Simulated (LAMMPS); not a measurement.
Segregation of Ni to boundaries in Al (fcc) at 0 K.

Method: classical force field (static), pair style eam/alloy, file NiAlH_jea.eam.alloy (LAMMPS).

```csv
boundary,strongest binding,binding sites,boundary energy
Σ11 symmetric tilt [1-10] (332),-0.08 eV,3 %,0.205 J/m²
Σ17 symmetric tilt [001] (410),-0.14 eV,13 %,0.256 J/m²
Σ17 symmetric tilt [1-10] (223),-0.06 eV,13 %,0.207 J/m²
Σ21 symmetric tilt [111] (4-51),-0.06 eV,7 %,0.218 J/m²
Σ27 symmetric tilt [1-10] (552),-0.06 eV,10 %,0.226 J/m²
Σ3 symmetric tilt [1-10] (112),-0.03 eV,0 %,0.158 J/m²
Σ37 symmetric tilt [001] (610),-0.11 eV,10 %,0.236 J/m²
Σ39 symmetric tilt [111] (5-72),-0.07 eV,13 %,0.228 J/m²
Σ51 symmetric tilt [1-10] (772),-0.08 eV,7 %,0.214 J/m²
Σ89 symmetric tilt [001] (850),-0.14 eV,7 %,0.247 J/m²
```

Negative energies mean that Ni is more stable at the boundary than in the bulk. Very weakly bound sites, such as the -0.03 eV one at Σ3, are not counted as binding sites.

Caution: the potential EAM-type NiAlH_jea.eam.alloy is made for Ni, Ni3Al and hydrogen in them, so its use for boundaries in Al with dilute Ni lies outside that range.

Caution (rows Σ17 symmetric tilt [1-10] (223); Σ37 symmetric tilt [001] (610)): the lowest energy was reached by under three starts, so a lower structure may have been missed.
